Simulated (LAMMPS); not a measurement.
MD of HgSe (zinc blende) at zero pressure, 4096 atoms, as a liquid; each row is its own run.

All values are model results, not measurements: classical MD, pair style sw, file CdTeZnSeHgS0.sw (LAMMPS).

```csv
T (K),volume (Å³/atom)
740,27.710
840,27.992
940,28.401
1050,29.038
1310,30.856
1360,31.551
1470,32.700
1680,35.769
```

Task: Fit a straight line, y = a + b x, to these rows (x is the first column, y the second) and predict the run at x = 1160.

Result: Least squares gives a = 20.886 and b = 0.008193. At x = 1160 the fit predicts 30.389 Å³/atom. The run itself gave 29.81 ± 0.02 Å³/atom, so the fit is 1.9 % high.

Caution (row 740): enthalpy drifts during the constant-pressure average: a transition or slow ageing; fluctuation values are void.

Caution: a run this short can hold a crystal over, or a liquid under, the potential's own melting point, which these runs don't give.

Caution: the real compound melts congruently only under the pressure of its own vapour and loses its more volatile element when open.
